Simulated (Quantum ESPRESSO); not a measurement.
Worked example: self-consistent single point of La2Mg (R32, 6 atoms in the cell) in Quantum ESPRESSO

Computed with LDA (PZ), GBRV 1.5 ultrasoft (LDA) pseudopotentials (plane waves; Quantum ESPRESSO).

This input was run:

```fortran
&control
    calculation = 'scf'
    prefix = 'La2Mg'
    outdir = './tmp/'
    pseudo_dir = './'
    tprnfor = .true.
    tstress = .true.
/
&system
    ibrav = 0
    nat = 6
    ntyp = 2
    ecutwfc = 40
    ecutrho = 200
    occupations = 'smearing'
    smearing = 'fd'
    degauss = 0.0073499
/
&electrons
    conv_thr = 1.0d-10
/
ATOMIC_SPECIES
La   138.9055  la_lda_v1.uspp.F.UPF
Mg    24.3050  mg_lda_v1.4.uspp.F.UPF
ATOMIC_POSITIONS crystal
La    0.0000000000    0.6779850000    0.3220150000
La    0.3220150000    0.0000000000    0.6779850000
La    0.6779850000    0.3220150000    0.0000000000
La    0.5000000000    0.5000000000    0.5000000000
Mg    0.8326400000    0.8326400000    0.8326400000
Mg    0.1673600000    0.1673600000    0.1673600000
K_POINTS automatic
5 5 5  0 0 0
CELL_PARAMETERS angstrom
   3.1082950390     1.7945749775     5.8937600000
  -3.1082950390     1.7945749775     5.8937600000
   0.0000000000    -3.5891499550     5.8937600000
```

The program printed (abridged):

```
     Message from routine setup:
     using ibrav=0 with symmetry is DISCOURAGED, use correct ibrav instead
     G-vector sticks info
     --------------------
     sticks:   dense  smooth     PW     G-vecs:    dense   smooth      PW
     Sum        2183    1745    509                63663    45531    7135

     bravais-lattice index     =            0
     lattice parameter (alat)  =      13.0403  a.u.
     unit-cell volume          =    1331.1412 (a.u.)^3
     number of atoms/cell      =            6
     number of atomic types    =            2
     number of electrons       =        64.00
     number of Kohn-Sham states=           38
     kinetic-energy cutoff     =      40.0000  Ry
     charge density cutoff     =     200.0000  Ry
     scf convergence threshold =      1.0E-10
     mixing beta               =       0.7000
     number of iterations used =            8  plain     mixing
     Exchange-correlation=  SLA  PZ   NOGX NOGC
                           (   1   1   0   0   0   0   0)

     crystal axes: (cart. coord. in units of alat)
               a(1) = (   0.450438   0.260060   0.854093 )
               a(2) = (  -0.450438   0.260060   0.854093 )
               a(3) = (   0.000000  -0.520121   0.854093 )

     reciprocal axes: (cart. coord. in units 2 pi/alat)
               b(1) = (  1.110031  0.640877  0.390278 )
               b(2) = ( -1.110031  0.640877  0.390278 )
               b(3) = (  0.000000 -1.281754  0.390278 )

     ./la_lda_v1.uspp.F.UPF
     Pseudo is Ultrasoft + core correction, Zval = 11.0
     Using radial grid of  995 points,  8 beta functions with:
     Q(r) pseudized with  8 coefficients,  rinner =    1.700   1.700   1.700
                                                       1.700   1.700   1.700
                                                       1.700

     ./mg_lda_v1.4.uspp.F.UPF
     Pseudo is Ultrasoft, Zval = 10.0
     Using radial grid of  821 points,  7 beta functions with:
     Q(r) pseudized with  8 coefficients,  rinner =    1.200   1.200   1.200
                                                       1.200   1.200

     atomic species   valence    mass     pseudopotential
     La               11.00   138.90550     La( 1.00)
     Mg               10.00    24.30500     Mg( 1.00)

      6 Sym. Ops. (no inversion) found

   Cartesian axes

     site n.     atom                  positions (alat units)
         1        La     tau(   1) = (  -0.3053901   0.0088304   0.8540927  )
         2        La     tau(   2) = (   0.1450477  -0.2688907   0.8540927  )
         3        La     tau(   3) = (   0.1603423   0.2600604   0.8540927  )
         4        La     tau(   4) = (   0.0000000   0.0000000   1.2811391  )
         5        Mg     tau(   5) = (   0.0000000   0.0000000   2.1334553  )
         6        Mg     tau(   6) = (   0.0000000   0.0000000   0.4288229  )

     number of k points=    19  Fermi-Dirac smearing, width (Ry)=  0.0073
                       cart. coord. in units 2pi/alat
        k(    1) = (   0.0000000   0.0000000   0.0000000), wk =   0.0160000
        k(    2) = (   0.0000000  -0.2563507   0.0780555), wk =   0.0960000
        k(    3) = (   0.0000000  -0.5127015   0.1561111), wk =   0.0960000
   [... 16 lines left out ...]

     Dense  grid:    63663 G-vectors     FFT dimensions: (  60,  60,  60)

     Smooth grid:    45531 G-vectors     FFT dimensions: (  54,  54,  54)

     Initial potential from superposition of free atoms

     starting charge      63.2850, renormalised to      64.0000

     negative rho (up, down):  3.338E-01 0.000E+00

     Self-consistent Calculation

     iteration #  1     ecut=    40.00 Ry     beta= 0.70
     Davidson diagonalization with overlap
     ethr =  1.00E-02,  avg # of iterations =  2.0

     Threshold (ethr) on eigenvalues was too large:
     Diagonalizing with lowered threshold

     Davidson diagonalization with overlap
     ethr =  9.14E-04,  avg # of iterations =  1.9

     negative rho (up, down):  2.599E-01 0.000E+00

     total energy              =    -658.66286181 Ry
     estimated scf accuracy    <       0.55174234 Ry

     iteration #  2     ecut=    40.00 Ry     beta= 0.70
     Davidson diagonalization with overlap
     ethr =  8.62E-04,  avg # of iterations = 10.7

     negative rho (up, down):  2.467E-01 0.000E+00

     total energy              =    -658.38232792 Ry
     estimated scf accuracy    <       3.73391991 Ry

     iteration #  3     ecut=    40.00 Ry     beta= 0.70
     Davidson diagonalization with overlap
     ethr =  8.62E-04,  avg # of iterations = 10.1

     negative rho (up, down):  2.465E-01 0.000E+00

     total energy              =    -658.93403933 Ry
     estimated scf accuracy    <       0.28354304 Ry

   [... 8 blocks of this kind left out ...]

     iteration # 12     ecut=    40.00 Ry     beta= 0.70
     Davidson diagonalization with overlap
     ethr =  1.35E-11,  avg # of iterations =  6.4

     negative rho (up, down):  2.471E-01 0.000E+00

     total energy              =    -658.97012545 Ry
     estimated scf accuracy    <          3.8E-09 Ry

     iteration # 13     ecut=    40.00 Ry     beta= 0.70
     Davidson diagonalization with overlap
     ethr =  5.92E-12,  avg # of iterations =  4.8

     negative rho (up, down):  2.471E-01 0.000E+00

     End of self-consistent calculation

          k = 0.0000 0.0000 0.0000 (  5693 PWs)   bands (ev):

   -65.6551 -65.6548 -33.0924 -33.0924 -33.0896 -33.0896 -33.0828 -33.0823
   -23.6388 -23.4375 -23.2359 -23.2359  -7.8517  -7.5307  -7.4408  -7.4408
    -7.2873  -7.2873  -7.1798  -6.7336  -6.7336  -6.5715  -6.2626  -6.2626
     4.8891   7.5873   8.1209   8.2926   8.2926   9.0878   9.2552   9.2552
     9.8182  10.3156  10.4501  10.4501  10.7252  10.7254

          k = 0.0000-0.2564 0.0781 (  5673 PWs)   bands (ev):

   -65.6550 -65.6548 -33.0925 -33.0922 -33.0898 -33.0895 -33.0828 -33.0823
   -23.6295 -23.4231 -23.2520 -23.2454  -7.8739  -7.6546  -7.4614  -7.3495
    -7.3387  -7.0791  -6.9611  -6.8096  -6.7212  -6.5738  -6.4651  -6.3098
     5.1909   7.3564   7.8668   8.3216   8.8366   9.0148   9.2696   9.3421
     9.5723   9.7785  10.0631  10.2432  10.4098  10.5734

   [... 17 blocks of this kind left out ...]

     the Fermi energy is     9.3907 ev

!    total energy              =    -658.97012545 Ry
     estimated scf accuracy    <          9.5E-11 Ry
     smearing contrib. (-TS)   =      -0.01910762 Ry
     internal energy E=F+TS    =    -658.95101783 Ry

     The total energy is F=E-TS. E is the sum of the following terms:
     one-electron contribution =    -238.49778927 Ry
     hartree contribution      =     133.59295351 Ry
     xc contribution           =    -228.17488649 Ry
     ewald contribution        =    -325.87129557 Ry

     convergence has been achieved in  13 iterations

     negative rho (up, down):  2.471E-01 0.000E+00

     Forces acting on atoms (cartesian axes, Ry/au):

     atom    1 type  1   force =    -0.00249919    0.00432873    0.00000000
     atom    2 type  1   force =    -0.00249919   -0.00432873    0.00000000
     atom    3 type  1   force =     0.00499839    0.00000000    0.00000000
     atom    4 type  1   force =     0.00000000    0.00000000    0.00000000
     atom    5 type  2   force =     0.00000000    0.00000000   -0.00024898
     atom    6 type  2   force =     0.00000000    0.00000000    0.00024898

     Total force =     0.008665     Total SCF correction =     0.000003

     negative rho (up, down):  2.471E-01 0.000E+00
          total   stress  (Ry/bohr**3)                   (kbar)     P=      -28.84
  -0.00018867   0.00000000  -0.00000000          -27.75        0.00       -0.00
   0.00000000  -0.00018867  -0.00000000            0.00      -27.75       -0.00
  -0.00000000  -0.00000000  -0.00021077           -0.00       -0.00      -31.01

   JOB DONE.
```

The run converged in 13 iterations.

The starting cell comes from a database of computed structures (which also holds hypothetical and non-ambient phases and stackings), without a prior relaxation at this level.

Cost on one core of a shared machine: roughly 3 min.
